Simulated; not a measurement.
**Response to strain in PbI2**

Consider PbI₂ in the CdI2 type structure (space group P-3m1, No. 164).

```
PbI2
1.0
    4.55901     0.00000     0.00000
   -2.27951     3.94822     0.00000
    0.00000     0.00000     6.97266
Pb I
1 2
Cartesian
  0.00000   0.00000   0.00000
  0.00000   2.63215   1.88919
  2.27951   1.31607   5.08348
```

Cartesian axes are those of the cell as printed.

Strains are applied to the cell and any free atomic positions relax; under biaxial strain the out-of-plane vector relaxes too.

The values are results of plane-wave PAW DFT at the PBE-D3(BJ) level (unnamed code 420 eV), no SOC, not measurements.

Candidates:
(a) strain tensor (xx, yy, zz, yz, xz, xy) = (−1.49, −0.86, +0.20, +0.55, −0.41, −0.08) %
(b) isotropic strain +1.84 %
(c) isotropic strain +0.82 %
(d) biaxial strain −0.64 %, plane normal [001], relaxed out of plane

Base values:

Band gap: 2.18 eV

Q: Order them by band gap, lowest first.

A: (a) strain tensor (xx, yy, zz, yz, xz, xy) = (−1.49, −0.86, +0.20, +0.55, −0.41, −0.08) % (2.16 eV), (d) biaxial strain −0.64 %, plane normal [001], relaxed out of plane (2.19 eV), (c) isotropic strain +0.82 % (2.23 eV), (b) isotropic strain +1.84 % (2.27 eV)

With I and Pb present, leaving out spin-orbit coupling can change the band edges. Stability against distortions was not tested.
